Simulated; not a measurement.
ZrO₂ (model structure, started from the cotunnite type, Pnma, No. 62, 12 atoms in the cell) was calculated with r²SCAN (PAW).

Settings: plane-wave cutoff 560 eV, 6×10×6 k mesh (along the axes of the cell as run), Fermi–Dirac smearing 0.01 eV, scalar-relativistic PAW data made under PBE.

Cell (relaxed at this level):

```
CELL_PARAMETERS angstrom
      5.57666     0.00000     0.00000
      0.00000     3.34962     0.00000
      0.00000     0.00000     6.49721
ATOMIC_POSITIONS crystal
  Zr 0.75219 0.25000 0.60861
  Zr 0.25219 0.25000 0.89139
  Zr 0.24781 0.75000 0.39139
  Zr 0.74781 0.75000 0.10861
  O  0.63943 0.25000 0.92430
  O  0.13943 0.25000 0.57570
  O  0.36057 0.75000 0.07570
  O  0.86057 0.75000 0.42430
  O  0.52340 0.25000 0.33988
  O  0.02340 0.25000 0.16012
  O  0.47660 0.75000 0.66012
  O  0.97660 0.75000 0.83988
```

Question: What does this level give for the band gap?

Answer: 
* **band gap**: 3.45 eV

Note: the relaxation could raise the start's symmetry but not lower it, so the cell can be a saddle point.

Spin–orbit coupling is not included.

Computed values are for the static lattice.

A model structure was made by putting elements into a prototype or built by hand; it is no filed structure, need not be a known phase, and can be a saddle point held by its symmetry.
